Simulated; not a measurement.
A (111) superlattice of 7 double layers of ZnSe and 11 of ZnTe (both in the zinc blende type), in-plane lattice that of ZnTe; the cell holds Zn18Se7Te11. The layers are 22.2 Å (ZnSe) and 39.2 Å (ZnTe) thick, and the averaged potential energy of an electron has a slope of -2.5 MV/cm × e in ZnSe.

Method: PBE (plane waves to 420 eV, PAW). Spin–orbit coupling is left out. Its k-point mesh 6×6×1, Fermi–Dirac width 0.01 eV.

Question: What slope does periodicity ask of ZnTe, and what drop builds up across ZnSe?

Answer: The potential must return over a period, so the slope in ZnTe is −(-2.5) × 22.2 / 39.2 = +1.4 MV/cm × e if the steps at the two interfaces cancel; the supercell shows +1.5. The drop across ZnSe is 0.56 eV.
